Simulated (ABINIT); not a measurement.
# A short convergence ladder for CoO (R3m, 4 atoms in the cell)

```yaml
crystal:
  lattice:
    - [4.23870, 2.11935, 2.11935]
    - [2.11935, 4.23870, 2.11935]
    - [2.11935, 2.11935, 4.23870]
  atoms:
    - { symbol: Co, position: [0.00341, 0.00341, 0.00341], spin: 3.0 }
    - { symbol: Co, position: [0.50000, 0.50000, 0.50000], spin: -3.0 }
    - { symbol: O, position: [0.25000, 0.25000, 0.25000] }
    - { symbol: O, position: [0.75000, 0.75000, 0.75000] }
```
(The spins are starting values, not results.)

Base method: PBE, PAW (JTH v2.0 PBE PAW) (plane waves; ABINIT).

Base settings: pseudos = [Co.GGA_PBE-JTH.xml, O.GGA_PBE-JTH.xml]; ecut = 30 Ha; pawecutdg = 60 Ha; pawxcdev = 0; nsppol = 2; occopt = 3; tsmear = 0.05 eV; ngkpt = 4 4 4; nshiftk = 1; shiftk = 0 0 0.

The count of work is k-points × plane waves × bands × iterations; it is no time. 

**The plane-wave cutoff**

Moved along: pawecutdg.

The mesh stays at the base's, so the ladder's end is converged at best in this setting alone.

Only quantities that move along the ladder and can be compared are tabulated.

```tsv
ecut	free energy less the last step's (meV/atom)	pressure (GPa)	largest difference of a force vector from the last step's (eV/Å)	count of work / last
10 Ha	2683.93	-196.16	0.056	0.13
14 Ha	361.43	-21.43	0.019	0.24
21 Ha	24.86	-2.61	0.003	0.49
30 Ha	0.00	-1.58	0.000	1.0
```

Coarsest ecut that holds the forces within 0.01 eV/Å of the last step, with all finer ones: 21 Ha; the step before is off by 0.019 eV/Å.

Coarsest ecut that holds the free energy within 5 meV/atom: not settled: the last two steps still differ by 25 meV/atom, over half the tolerance, so the ladder does not show it.

Coarsest ecut that holds the pressure within 0.5 GPa: not settled: the last two steps still differ by 1.0 GPa, over half the tolerance, so the ladder does not show it.

At the lowest cutoff the pressure lies 195 GPa under the last step's, the usual sign of Pulay stress in an incomplete plane-wave basis.

On the base run: the starting cell has typed, rounded lattice constants, without a prior relaxation at this level. Its lattice was rescaled by up to half a per cent. One atom was moved a little off its site on purpose. The magnetic order is the one reached from the typed start; others were not searched systematically. Without a gap this mesh is coarse (it stands for a supercell whose shortest vector is 12 Å).
